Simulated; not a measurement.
# Defect calculation: N_As in zinc-blende GaAs

Computed with PBE, PAW (plane waves to 420 eV). Set-up: 64-site cell; 2×2×2 shifted k-points; start: the As site; the functional nearly closes the host's gap; finite-size errors of tenths of an eV.

Neighbours after relaxation, in Å: of the N atom: Ga 2.10, Ga 2.11, Ga 2.11, Ga 2.11.

Formation energies E_f are those of the neutral cell. Chemical conditions: As-rich (Δμ(As) = 0.00 eV, Δμ(N) = -0.18 eV, bounded by wurtzite GaN; only phases computed here count, gases as isolated molecules at 0 K); Ga-rich (Δμ(As) = -0.70 eV, Δμ(N) = -0.88 eV, bounded by wurtzite GaN; only phases computed here count, gases as isolated molecules at 0 K). Reference phases: As: rhombohedral As, N: N2 molecule in a box.

| charge | moment (μB) | largest move off a lattice site (Å) | E_f, As-rich (eV) | E_f, Ga-rich (eV) |
|---|---|---|---|---|
| 0 | not spin-polarised | 0.38 | 1.65 | 1.65 |
